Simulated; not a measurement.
A periodic model of molten silicon (Si64): The frame is taken from the liquid, at a set temperature of 1900 K (mean kinetic temperature of the stretch 1936 K), run with the CHGNet potential and a short-range wall. The volume is set by the preparation, not predicted. It is a model cell: composition and starting density were chosen by hand, and all elements were melted together. Levels lie close to the Fermi energy in this frame, and no moments were tried. The stretch lasted under a few ps.

```
CELL_PARAMETERS angstrom
     10.82652     0.00000     0.00000
      0.00000    10.82652     0.00000
      0.00000     0.00000    10.82652
ATOMIC_POSITIONS crystal
  Si 0.94410 0.28430 0.92762
  Si 0.51584 0.65775 0.96495
  Si 0.60090 0.52869 0.57184
  Si 0.55442 0.43025 0.90712
  Si 0.14403 0.19603 0.96198
  Si 0.54424 0.90943 0.10192
  Si 0.98484 0.61552 0.07595
  Si 0.66054 0.09047 0.04841
  Si 0.75802 0.42123 0.39265
  Si 0.91528 0.08689 0.15295
  Si 0.29465 0.19505 0.72821
  Si 0.96833 0.14287 0.43406
  Si 0.93147 0.71061 0.87993
  Si 0.71908 0.00193 0.79133
  Si 0.78773 0.02703 0.40220
  Si 0.46591 0.17013 0.01270
  Si 0.77339 0.74711 0.73890
  Si 0.87106 0.76146 0.26305
  Si 0.05399 0.03707 0.75609
  Si 0.69057 0.53275 0.78220
  Si 0.55533 0.77044 0.56712
  Si 0.35030 0.80007 0.16355
  Si 0.76338 0.26884 0.25628
  Si 0.21973 0.56020 0.41943
  Si 0.36846 0.31955 0.87691
  Si 0.38812 0.77611 0.75184
  Si 0.15066 0.29798 0.16417
  Si 0.03377 0.45395 0.87877
  Si 0.23220 0.42221 0.96207
  Si 0.43671 0.63088 0.27717
  Si 0.76649 0.60050 0.98175
  Si 0.32402 0.28353 0.40902
  Si 0.57611 0.09774 0.40356
  Si 0.21242 0.85894 0.71131
  Si 0.89617 0.65133 0.47179
  Si 0.13006 0.78847 0.98411
  Si 0.86339 0.92365 0.61383
  Si 0.15638 0.63353 0.16542
  Si 0.07206 0.32293 0.66394
  Si 0.41004 0.98676 0.51340
  Si 0.37561 0.23794 0.19067
  Si 0.86888 0.41964 0.69832
  Si 0.32272 0.46474 0.15951
  Si 0.29127 0.88438 0.34839
  Si 0.92810 0.03316 0.93632
  Si 0.50822 0.16653 0.69081
  Si 0.20598 0.02104 0.07983
  Si 0.98043 0.42562 0.18759
  Si 0.52091 0.34651 0.43561
  Si 0.27558 0.63872 0.90221
  Si 0.97031 0.45231 0.43320
  Si 0.74776 0.47901 0.18258
  Si 0.17678 0.63079 0.66360
  Si 0.99547 0.74884 0.63476
  Si 0.99115 0.93120 0.27060
  Si 0.57282 0.36182 0.15734
  Si 0.35498 0.72956 0.49739
  Si 0.82459 0.16975 0.64235
  Si 0.61385 0.69276 0.20081
  Si 0.25039 0.03785 0.85131
  Si 0.68232 0.81583 0.95735
  Si 0.42667 0.55302 0.72538
  Si 0.67965 0.20372 0.82754
  Si 0.09395 0.75191 0.36896
```

Calculation: PBE, scalar-relativistic without spin-orbit coupling (plane waves to 420 eV, PAW). Sampling: one k-point at (1/4, 1/4, 1/4); Fermi-Dirac width 0.1 eV; no spin polarisation. One k-point is coarse where levels lie close to the Fermi energy, as here: forces can move by some tenths of an eV/Å on a denser mesh.

Q: What static pressure (without the ions' kinetic part) does the frame have on this sampling and cutoff?

A: -1.46 GPa

Q: Which atoms bear the largest forces, and how large is the r.m.s. force component?

A: Si38 (4.09 eV/Å along [0.84, 0.23, 0.50]), Si29 (3.99 eV/Å along [-0.61, 0.63, 0.47]), Si25 (3.63 eV/Å along [0.88, -0.34, -0.32]), Si1 (3.51 eV/Å along [-0.51, -0.85, 0.16]), Si7 (3.40 eV/Å along [-0.96, -0.09, -0.26]), Si23 (3.27 eV/Å along [0.12, -0.90, -0.41]), Si28 (3.01 eV/Å along [0.15, 0.92, -0.37]), Si26 (2.92 eV/Å along [0.94, -0.33, -0.04]). The r.m.s. component is 1.00 eV/Å.
